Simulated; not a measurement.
# Be, alloy series

Start from Be in the hcp (Mg type) structure (space group P6_3/mmc, No. 194; a = 2.263 Å, c = 3.563 Å).

The other end (x = 1) is Li in the hcp (Mg type) structure (space group P6_3/mmc, No. 194; a model cell): 20.98 Å³/atom, gap zero; this end may not be an ambient phase.

Li replaces a fraction x of Be; each row is one arrangement (x, atoms in the cell, starting space group or random), fully relaxed.

The values are results of plane-wave PAW DFT at the r2SCAN level (unnamed code 500 eV), no spin-orbit coupling, earlier PAW set, not measurements.

Notes on the quantities. mixing energy: to 0.01 eV only: unlike meshes or grids.

```tsv
case	volume per atom	mixing energy
base	7.90 Å³	–
x(Li) = 0.25, 8 atoms, P2_1/m	9.22 Å³	+0.14 eV/atom
x(Li) = 0.375, 8 atoms, P3m1	10.13 Å³	+0.21 eV/atom
x(Li) = 0.375, 8 atoms, Amm2	10.19 Å³	+0.26 eV/atom
x(Li) = 0.667, 6 atoms, Cmcm	13.71 Å³	+0.21 eV/atom
```

These are small ordered cells, not random alloys; other orderings at the same x differ. Whether these cells are dynamically stable was not tested. This is not the structure that Li has at room temperature and ambient pressure.
